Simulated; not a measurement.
**InAgTe2 under a change: uniaxial stress, 3 GPa compression along x**

Start from InAgTe2 in the chalcopyrite structure (space group I-42d, No. 122; a = 6.4311 Å, c = 12.7674 Å). Axes: x, y, z lie along a, b, c of the conventional cell.

Perturbation: uniaxial stress, 3 GPa compression along x; all other stress components relax to zero.

Computed with PBEsol (plane waves to 420 eV, PAW, no spin-orbit coupling). Γ-centred 7×7×7 mesh, Fermi–Dirac width 0.05 eV.

Volume per atom: 25.53 Å³ (base 33.00 Å³)
Space group: I2_12_12_1 (No. 24) (base I-42d (No. 122))
Energy relative to the base (free energy F): +168 meV/atom
Band gap: zero (base 0.08 eV)
Strain response (xx, yy, zz): (−53.86, +29.67, +29.27) % (rough)

A case with no gap was solved on a k-mesh chosen for an insulator, which is coarse for it. Without a gap, meshes like the base's 7×7×7 leave anisotropic stresses uncertain by several tenths of a GPa, and small strain energies with them. With Te present, leaving out spin-orbit coupling can change the band edges. Beyond what the load breaks, stability against distortions was not tested. All final runs are without spin polarisation. Under uniaxial stress, 3 GPa compression along x the cell changed shape so far that it is another structure. The small gap of the base can be the functional's error rather than a property of the material. The compressed structure is a metal in this calculation, its bands overlapping by about 2.7 eV.

The program is a code for electronic structure.
